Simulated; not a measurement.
## KNbO3: response to strain

Consider KNbO$_{3}$ in the cubic perovskite structure (space group Pm-3m, No. 221; a = 3.9962 Å). Axes: x, y, z lie along the cube axes.

Strains are applied to the cell and any free atomic positions relax; under biaxial strain the out-of-plane vector relaxes too.

Computed with r2SCAN (plane waves to 500 eV, PAW, spin-orbit coupling left out).

Notes on the quantities. pressure: mean of the normal stresses, compression positive; energy relative to the base: free energy F.

| variant | pressure | band gap | gap character | energy relative to the base | volume per atom |
|---|---|---|---|---|---|
| base | 0.01 GPa | 1.95 eV | indirect, R → Γ | 0 meV/atom | 12.76 Å³ |
| biaxial strain −0.99 %, plane normal [001], relaxed out of plane | 3.32 GPa | 1.97 eV | indirect, A → Γ | +3.8 meV/atom | 12.56 Å³ |
| biaxial strain +0.66 %, plane normal [001], relaxed out of plane | -2.01 GPa | 1.91 eV | indirect, A → Γ | +1.6 meV/atom | 12.90 Å³ |
| biaxial strain +1.98 %, plane normal [001], relaxed out of plane | -5.59 GPa | 1.82 eV | indirect, A → Γ | +14 meV/atom | 13.18 Å³ |
| biaxial strain +1.19 %, plane normal [110], relaxed out of plane | -2.97 GPa | 1.87 eV | indirect, T → Γ | +4.3 meV/atom | 12.97 Å³ |
| isotropic strain −1.17 % | 7.46 GPa | 2.03 eV | indirect, R → Γ | +10 meV/atom | 12.32 Å³ |
| isotropic strain +1.50 % | (withheld) | (withheld) | indirect, R → Γ | (withheld) | 13.35 Å³ |
| isotropic strain +5.32 % | -21.38 GPa | 1.57 eV | indirect, R → Γ | +165 meV/atom | 14.91 Å³ |

Question: Fill in the withheld entries from the trend.

Answer: 
- isotropic strain +1.50 %, pressure: -7.89 GPa
- isotropic strain +1.50 %, band gap: 1.84 eV
- isotropic strain +1.50 %, energy relative to the base: +15 meV/atom

Stability against distortions was not tested. Many cubic perovskites are stable only at high temperature; tilts and polar distortions were not tested. This is not the structure that KNbO3 has at room temperature and ambient pressure. Labels are those of the standard path for the cell's own space group.

The program is a quantum-chemistry and plane-wave code.
